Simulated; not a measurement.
CaS (rock salt), cut as (100) film, 2 layers, bare; geometry relaxed with PBE. The relaxation kept the symmetry of its start, so a lower minimum of less symmetry isn't excluded. The in-plane lattice is held at the bulk value. The smallest surface cell admits no reconstruction. With PBE the gap on the k-mesh of the run is 2.74 eV. k-points: Γ-centred 7×7×1 mesh; occupations: Fermi-Dirac, 0.020 eV; spin polarisation not allowed. No spin-orbit coupling.

Problem. What gap does HSE06 give on the same geometry and mesh?

Solution. 3.84 eV, wider by 1.10 eV.
